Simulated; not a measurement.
This concerns the energy of the reaction between neutral defects in SiC (4H, P6₃mc). Reaction: cell B + Si (diamond) → cell A. A negative value means that the right-hand side lies lower.

Cell A: a supercell of 72 sites of SiC (4H, P6₃mc) with Mg off the lattice sites (6 C at 2.03–2.40 Å and 6 Si at 2.26–2.47 Å); spin state with PBE: run without spin, k-point mesh 3×3×2.
```yaml
crystal:
  lattice:
    - [9.28236, 0.00000, 0.00000]
    - [-4.64118, 8.03876, 0.00000]
    - [0.00000, 0.00000, 10.12934]
  atoms:
    - { symbol: Si, position: [0.22129, 0.10987, 0.93749] }
    - { symbol: Si, position: [0.11051, 0.22190, 0.43816] }
    - { symbol: Si, position: [0.99973, 0.00025, 0.68804] }
    - { symbol: Si, position: [0.00019, 0.99979, 0.18756] }
    - { symbol: C, position: [0.22194, 0.11086, 0.74988] }
    - { symbol: C, position: [0.10835, 0.22082, 0.25019] }
    - { symbol: C, position: [0.99997, 0.00002, 0.50062] }
    - { symbol: C, position: [0.00000, 0.99998, 0.00070] }
    - { symbol: Si, position: [0.22129, 0.44471, 0.93749] }
    - { symbol: Si, position: [0.11049, 0.55429, 0.43881] }
    - { symbol: Si, position: [0.99973, 0.33277, 0.68804] }
    - { symbol: Si, position: [0.00019, 0.33369, 0.18756] }
    - { symbol: C, position: [0.22194, 0.44438, 0.74988] }
    - { symbol: C, position: [0.11112, 0.55555, 0.25127] }
    - { symbol: C, position: [0.99997, 0.33324, 0.50062] }
    - { symbol: C, position: [0.00000, 0.33332, 0.00070] }
    - { symbol: Si, position: [0.22222, 0.77776, 0.94121] }
    - { symbol: Si, position: [0.11049, 0.88950, 0.43881] }
    - { symbol: Si, position: [0.00221, 0.66775, 0.69306] }
    - { symbol: Si, position: [0.00231, 0.66780, 0.18778] }
    - { symbol: C, position: [0.22222, 0.77776, 0.75527] }
    - { symbol: C, position: [0.11112, 0.88886, 0.25127] }
    - { symbol: C, position: [0.01094, 0.67212, 0.50639] }
    - { symbol: C, position: [0.99945, 0.66637, 0.00140] }
    - { symbol: Si, position: [0.55527, 0.10987, 0.93749] }
    - { symbol: Si, position: [0.43358, 0.20046, 0.45106] }
    - { symbol: Si, position: [0.33223, 0.99777, 0.69306] }
    - { symbol: Si, position: [0.33218, 0.99767, 0.18778] }
    - { symbol: C, position: [0.55560, 0.11086, 0.74988] }
    - { symbol: C, position: [0.44258, 0.21846, 0.25103] }
    - { symbol: C, position: [0.32787, 0.98905, 0.50639] }
    - { symbol: C, position: [0.33361, 0.00053, 0.00140] }
    - { symbol: Si, position: [0.55556, 0.44443, 0.93765] }
    - { symbol: Si, position: [0.43357, 0.56641, 0.45106] }
    - { symbol: Si, position: [0.33364, 0.33347, 0.68901] }
    - { symbol: Si, position: [0.32201, 0.32765, 0.18135] }
    - { symbol: C, position: [0.55556, 0.44443, 0.75017] }
    - { symbol: C, position: [0.44258, 0.55741, 0.25103] }
    - { symbol: C, position: [0.33509, 0.33419, 0.49947] }
    - { symbol: C, position: [0.33270, 0.33300, 0.99814] }
    - { symbol: Si, position: [0.55527, 0.77869, 0.93749] }
    - { symbol: Si, position: [0.44570, 0.88950, 0.43881] }
    - { symbol: Si, position: [0.33223, 0.66775, 0.69306] }
    - { symbol: Si, position: [0.33218, 0.66780, 0.18778] }
    - { symbol: C, position: [0.55560, 0.77804, 0.74988] }
    - { symbol: C, position: [0.44443, 0.88886, 0.25127] }
    - { symbol: C, position: [0.32787, 0.67212, 0.50639] }
    - { symbol: C, position: [0.33361, 0.66637, 0.00140] }
    - { symbol: Si, position: [0.88889, 0.11109, 0.93800] }
    - { symbol: Si, position: [0.77808, 0.22190, 0.43816] }
    - { symbol: Si, position: [0.66721, 0.00025, 0.68804] }
    - { symbol: Si, position: [0.66629, 0.99979, 0.18756] }
    - { symbol: C, position: [0.88889, 0.11109, 0.75013] }
    - { symbol: C, position: [0.77916, 0.22082, 0.25019] }
    - { symbol: C, position: [0.66674, 0.00002, 0.50062] }
    - { symbol: C, position: [0.66666, 0.99998, 0.00070] }
    - { symbol: Si, position: [0.89011, 0.44471, 0.93749] }
    - { symbol: Si, position: [0.79952, 0.56641, 0.45106] }
    - { symbol: Si, position: [0.66652, 0.33347, 0.68901] }
    - { symbol: Si, position: [0.67233, 0.32765, 0.18135] }
    - { symbol: C, position: [0.88913, 0.44438, 0.74988] }
    - { symbol: C, position: [0.78152, 0.55741, 0.25103] }
    - { symbol: C, position: [0.66579, 0.33419, 0.49947] }
    - { symbol: C, position: [0.66699, 0.33300, 0.99814] }
    - { symbol: Si, position: [0.89011, 0.77869, 0.93749] }
    - { symbol: Si, position: [0.77808, 0.88947, 0.43816] }
    - { symbol: Si, position: [0.66652, 0.66635, 0.68901] }
    - { symbol: Si, position: [0.67233, 0.67797, 0.18135] }
    - { symbol: C, position: [0.88913, 0.77804, 0.74988] }
    - { symbol: C, position: [0.77916, 0.89163, 0.25019] }
    - { symbol: C, position: [0.66579, 0.66489, 0.49947] }
    - { symbol: C, position: [0.66699, 0.66729, 0.99814] }
    - { symbol: Mg, position: [0.55556, 0.44443, 0.34013] }
```

Cell B: a supercell of 72 sites of SiC (4H, P6₃mc) with Mg on a Si site (4 C at 2.06–2.13 Å); spin state with PBE: run without spin, k-point mesh 3×3×2.
```yaml
crystal:
  lattice:
    - [9.28236, 0.00000, 0.00000]
    - [-4.64118, 8.03876, 0.00000]
    - [0.00000, 0.00000, 10.12934]
  atoms:
    - { symbol: Si, position: [0.22146, 0.10959, 0.93872] }
    - { symbol: Si, position: [0.11046, 0.22236, 0.43657] }
    - { symbol: Si, position: [0.00020, 0.99980, 0.68827] }
    - { symbol: Si, position: [0.99984, 0.00016, 0.18823] }
    - { symbol: C, position: [0.22069, 0.10805, 0.75229] }
    - { symbol: C, position: [0.11156, 0.22262, 0.24938] }
    - { symbol: C, position: [0.00027, 0.99973, 0.50079] }
    - { symbol: C, position: [0.99983, 0.00017, 0.00144] }
    - { symbol: Si, position: [0.22219, 0.44443, 0.93779] }
    - { symbol: Si, position: [0.11046, 0.55476, 0.43657] }
    - { symbol: Si, position: [0.00018, 0.33342, 0.68779] }
    - { symbol: Si, position: [0.00026, 0.33347, 0.18770] }
    - { symbol: C, position: [0.22178, 0.44422, 0.74983] }
    - { symbol: C, position: [0.11156, 0.55561, 0.24938] }
    - { symbol: C, position: [0.99966, 0.33316, 0.50032] }
    - { symbol: C, position: [0.99996, 0.33331, 0.00037] }
    - { symbol: Si, position: [0.22146, 0.77854, 0.93872] }
    - { symbol: Si, position: [0.11111, 0.88889, 0.43699] }
    - { symbol: Si, position: [0.00020, 0.66707, 0.68827] }
    - { symbol: Si, position: [0.99984, 0.66635, 0.18823] }
    - { symbol: C, position: [0.22069, 0.77931, 0.75229] }
    - { symbol: C, position: [0.11111, 0.88889, 0.24969] }
    - { symbol: C, position: [0.00027, 0.66720, 0.50079] }
    - { symbol: C, position: [0.99983, 0.66633, 0.00144] }
    - { symbol: Si, position: [0.55549, 0.11108, 0.93825] }
    - { symbol: Si, position: [0.44524, 0.22236, 0.43657] }
    - { symbol: Si, position: [0.33293, 0.99980, 0.68827] }
    - { symbol: Si, position: [0.33365, 0.00016, 0.18823] }
    - { symbol: C, position: [0.55545, 0.11106, 0.74984] }
    - { symbol: C, position: [0.44439, 0.22262, 0.24938] }
    - { symbol: C, position: [0.33280, 0.99973, 0.50079] }
    - { symbol: C, position: [0.33367, 0.00017, 0.00144] }
    - { symbol: Si, position: [0.55557, 0.44443, 0.93779] }
    - { symbol: Mg, position: [0.44444, 0.55556, 0.43558] }
    - { symbol: Si, position: [0.33228, 0.33123, 0.69041] }
    - { symbol: Si, position: [0.33453, 0.33573, 0.18531] }
    - { symbol: C, position: [0.55578, 0.44422, 0.74983] }
    - { symbol: C, position: [0.44444, 0.55556, 0.23250] }
    - { symbol: C, position: [0.32050, 0.30768, 0.50907] }
    - { symbol: C, position: [0.33216, 0.33098, 0.99779] }
    - { symbol: Si, position: [0.55557, 0.77781, 0.93779] }
    - { symbol: Si, position: [0.44524, 0.88954, 0.43657] }
    - { symbol: Si, position: [0.33228, 0.66772, 0.69041] }
    - { symbol: Si, position: [0.33453, 0.66547, 0.18531] }
    - { symbol: C, position: [0.55578, 0.77822, 0.74983] }
    - { symbol: C, position: [0.44439, 0.88844, 0.24938] }
    - { symbol: C, position: [0.32050, 0.67950, 0.50907] }
    - { symbol: C, position: [0.33216, 0.66784, 0.99779] }
    - { symbol: Si, position: [0.88892, 0.11108, 0.93825] }
    - { symbol: Si, position: [0.77778, 0.22222, 0.43711] }
    - { symbol: Si, position: [0.66658, 0.99982, 0.68779] }
    - { symbol: Si, position: [0.66653, 0.99974, 0.18770] }
    - { symbol: C, position: [0.88894, 0.11106, 0.74984] }
    - { symbol: C, position: [0.77778, 0.22222, 0.24948] }
    - { symbol: C, position: [0.66684, 0.00034, 0.50032] }
    - { symbol: C, position: [0.66669, 0.00004, 0.00037] }
    - { symbol: Si, position: [0.88892, 0.44451, 0.93825] }
    - { symbol: Si, position: [0.77764, 0.55476, 0.43657] }
    - { symbol: Si, position: [0.66658, 0.33342, 0.68779] }
    - { symbol: Si, position: [0.66653, 0.33347, 0.18770] }
    - { symbol: C, position: [0.88894, 0.44455, 0.74984] }
    - { symbol: C, position: [0.77738, 0.55561, 0.24938] }
    - { symbol: C, position: [0.66684, 0.33316, 0.50032] }
    - { symbol: C, position: [0.66669, 0.33331, 0.00037] }
    - { symbol: Si, position: [0.89041, 0.77854, 0.93872] }
    - { symbol: Si, position: [0.77764, 0.88954, 0.43657] }
    - { symbol: Si, position: [0.66877, 0.66772, 0.69041] }
    - { symbol: Si, position: [0.66427, 0.66547, 0.18531] }
    - { symbol: C, position: [0.89195, 0.77931, 0.75229] }
    - { symbol: C, position: [0.77738, 0.88844, 0.24938] }
    - { symbol: C, position: [0.69232, 0.67950, 0.50907] }
    - { symbol: C, position: [0.66902, 0.66784, 0.99779] }
```

Reference: Si (diamond, Fd-3m), 2 atoms in the cell, k-point mesh 10×10×10 on the run's own vectors. Conventional cell: a = 5.4700 Å, b = 5.4700 Å, c = 5.4700 Å, α = 90.00°, β = 90.00°, γ = 90.00°.

Plane-wave PAW calculations with the program, its default PAW set, cutoff 420 eV, 500 eV for r2SCAN. The structures are at rest with PBE, within the held lattices; other levels are single points on them. HSE06 runs on coarser k-point meshes, mended by the PBE difference between the two meshes. Some cells are metallic or hold partly filled levels, where a hybrid on a coarse mesh is less sure. Neutral cells; Fermi-Dirac smearing of at most 0.05 eV in the solids, energies taken to zero width. The lattices are those relaxed with PBE, so at other levels the solids can be strained, which adds to the spread. Larger cells are relaxed from a start prepared with the learned potential CHGNet, on a coarser mesh till forces fall under 0.03 eV/Å, which some starts already meet. A dispersion term (D3(BJ), or D4 for r2SCAN) was computed beside these levels and is taken off wherever the name lacks it. No zero-point or thermal terms. Cells are local rest points, mostly with their start's symmetry. Values are for these cell sizes. Cell A has symmetry P3m1 within 0.02 Å and got no random move, so less symmetric positions, which may lie lower, weren't tried. Cell B has symmetry P3m1 within 0.02 Å and got no random move, so less symmetric positions, which may lie lower, weren't tried.

Task: What value does r2SCAN give?

Result: 3.12 eV, for cell B + Si (diamond) → cell A.

Task: What do the other levels give, and how wide is the spread?

Result: 
| Functional | value (eV) | less r2SCAN |
|---|---|---|
| HSE06 | 2.53 | -0.59 |

The levels shown span 0.59 eV, from HSE06 (2.53) to r2SCAN (3.12).
